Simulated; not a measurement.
**Step by step: energy of the reaction between neutral defects in TiN (rock salt, Fm-3m)**

Subject: the energy of the reaction between neutral defects in TiN (rock salt, Fm-3m). Reaction: cell B + 1/2 O2 (gas) → cell A. A negative value means that the right-hand side lies lower.

A: a supercell of 64 sites of TiN (rock salt, Fm-3m) with O on a N site (6 Ti at 2.23 Å); partly filled levels (a metallic host or states in the gap) with PBE; an odd number of electrons; spin state with PBE: no moments.

B: a supercell of 64 sites of TiN (rock salt, Fm-3m) with one empty N site amid 6 Ti; partly filled levels (a metallic host or states in the gap) with PBE; an odd number of electrons; spin state with PBE: no moments.

Method: PAW, neutral cells at 0 K with nuclei at rest, on structures from PBE. The program runs with its default PAW set. Other levels take these structures. The lattices are those relaxed with PBE, so at other levels the solids can be strained. Larger cells are relaxed from a start prepared with the learned potential CHGNet, on a coarser mesh till forces fall under 0.03 eV/Å, which some starts already meet. A dispersion term (D3(BJ), or D4 for r2SCAN) was computed beside these levels and is taken off wherever the name lacks it. Cell A has symmetry Pm-3m and got no random move, so less symmetric positions, which may lie lower, weren't tried. Cell B has symmetry Pm-3m and got no random move, so less symmetric positions, which may lie lower, weren't tried.

Total energies of the cells in eV, at zero smearing width. They compare only within one column; the weights balance every element.

```tsv
cell	atoms	weight	r2SCAN
A: TiN:O_N	64	+1	-92761.18570
B: TiN:V_N	63	−1	-92190.36313
O2 (gas)	2	−1/2	-1131.96020
```

r2SCAN: (-92761.18570) − (-92190.36313) − 1/2 × (-1131.96020) = -4.842 eV.

What follows from the r2SCAN value: Per mole of the reaction as written, -4.842 eV × 96.485 = -467.2 kJ.
